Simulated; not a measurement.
Take InP in the zinc blende structure (space group F-43m, No. 216; a = 5.9595 Å) as the base. Axes: x, y, z lie along the cube axes.

The values are results of PBE (PAW; 420 eV plane waves; no SOC), not measurements.

Before the change:

| Item | Value |
|---|---|
| Valley order | Γ 0.44 eV; L along ⟨111⟩ 1.38 eV; X along ⟨100⟩ 1.85 eV |
| Valence-band top at Γ | 0.00, 0.00, 0.00 eV |

Perturbation: the cell is stretched by 2.50 % along z with no lateral relaxation, atoms relaxed at fixed cell.

**Question.** Predict the new energy relative to the base, valley order, stress and valence-band top at Γ.

**Answer.** The energy rises by 4.4 meV/atom; the valley order (the lowest conduction-band minima on the path, energy above the VBM, named in the base's zone) becomes Γ 0.27 eV; L along [111] 1.28 eV (base: Γ 0.44 eV; L along ⟨111⟩ 1.38 eV; X along ⟨100⟩ 1.85 eV); the stress (xx, yy, zz, yz, xz, xy; compression positive) amounts to (-1.04, -1.04, -2.11, 0.00, 0.00, 0.00) GPa; the valence-band top at Γ (three highest levels, from the VBM) goes from 0.00, 0.00, 0.00 eV to 0.00, 0.00, -0.11 eV.

The levels and masses belong to the bands next to the band gap. The cells carry an imposed strain or load. Whether these cells are dynamically stable was not tested.
